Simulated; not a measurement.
Consider interstitial Li in KF (Fm-3m), charge state +1. Level of theory: PBE, PAW (plane waves to 420 eV).

Settings: 64 host sites, the relaxed PBE lattice, the Γ point alone, smearing 0.01 eV, spin-restricted, no image-charge correction. No zero-point or tunnelling terms. The charge state is imposed; whether it is stable for some Fermi level was not computed. Sites that were not tried may lie lower.

Barriers: single points on a 2×2×2 k-point mesh shifted by half a step at the bands' geometries.

The step: several atoms move together, Li the farthest. Atoms about the jump, Cartesian Å from the middle of the jump, before and after:

```
atom     x0     y0     z0     x1     y1     z1
----  -----  -----  -----  -----  -----  -----
Li1    0.00   0.00  -1.36   0.00   0.00   1.36
F2    -1.10   1.10  -0.25  -1.10   1.10   0.25
F3     1.10  -1.10  -0.25   1.10  -1.10   0.25
K4    -1.56  -1.57   0.21  -1.57  -1.56  -0.21
K5     1.56   1.56   0.21   1.56   1.56  -0.21
F6    -1.10  -1.10  -2.46  -1.37  -1.37  -2.77
F7    -1.37  -1.37   2.77  -1.10  -1.10   2.46
F8     1.37   1.37   2.77   1.10   1.10   2.46
F9     1.10   1.10  -2.46   1.37   1.37  -2.77
K10   -1.57   1.56  -2.92  -1.34   1.34  -2.70
K11   -1.34   1.34   2.70  -1.57   1.56   2.92
K12    1.34  -1.34   2.70   1.56  -1.57   2.92
K13    1.56  -1.57  -2.92   1.34  -1.34  -2.70
```

Where do these atoms stand at the saddle point, and how high is it?


```json
[
 {"atom": "Li1", "x": "-0.03", "y": "-0.02", "z": "0.00"},
 {"atom": "F2", "x": "-1.21", "y": "1.22", "z": "0.00"},
 {"atom": "F3", "x": "1.21", "y": "-1.20", "z": "0.00"},
 {"atom": "K4", "x": "-1.80", "y": "-1.81", "z": "0.00"},
 {"atom": "K5", "x": "1.78", "y": "1.78", "z": "0.00"},
 {"atom": "F6", "x": "-1.33", "y": "-1.33", "z": "-2.52"},
 {"atom": "F7", "x": "-1.33", "y": "-1.33", "z": "2.52"},
 {"atom": "F8", "x": "1.34", "y": "1.34", "z": "2.55"},
 {"atom": "F9", "x": "1.34", "y": "1.34", "z": "-2.55"},
 {"atom": "K10", "x": "-1.36", "y": "1.37", "z": "-2.78"},
 {"atom": "K11", "x": "-1.36", "y": "1.37", "z": "2.78"},
 {"atom": "K12", "x": "1.37", "y": "-1.36", "z": "2.78"},
 {"atom": "K13", "x": "1.37", "y": "-1.36", "z": "-2.78"}
]
```
It lies 0.87 eV above the start and 0.87 eV above the end. The saddle point's order was not checked, and it lies on a symmetry element of the cell, where a band can be held.
